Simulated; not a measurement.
**Response to strain and stress in InSb**

The reference is InSb in the rock salt structure (space group Fm-3m, No. 225; a = 6.0878 Å). Axes: x, y, z lie along the cube axes.

Atoms relax in every strained cell; under biaxial strain the out-of-plane vector relaxes, under stress the whole cell.

Calculations: r2SCAN, spin-orbit coupling left out.

Task: Only one of these keeps the space group of the base. Which?
A. strain (xx, yy, zz, yz, xz, xy) = (+1.78, +1.29, +0.81, −1.61, +0.84, +0.51) %
B. biaxial strain −4.25 %, plane normal [001]
C. uniaxial strain ε_yy = −2.91 %
D. isotropic strain +4.96 %
E. strain (xx, yy, zz, yz, xz, xy) = (−0.71, +0.36, −0.35, −0.08, +0.99, −0.87) %

Result: D, isotropic strain +4.96 %. Computed: strain (xx, yy, zz, yz, xz, xy) = (+1.78, +1.29, +0.81, −1.61, +0.84, +0.51) %: P-1 (No. 2); biaxial strain −4.25 %, plane normal [001]: I4/mmm (No. 139); uniaxial strain ε_yy = −2.91 %: I4/mmm (No. 139); strain (xx, yy, zz, yz, xz, xy) = (−0.71, +0.36, −0.35, −0.08, +0.99, −0.87) %: P-1 (No. 2); isotropic strain +4.96 %: Fm-3m (No. 225)

No symmetry-breaking start was tried, so stability is untested. At ambient conditions real InSb is zinc blende; the rock salt cell here, relaxed at zero pressure, is hypothetical.
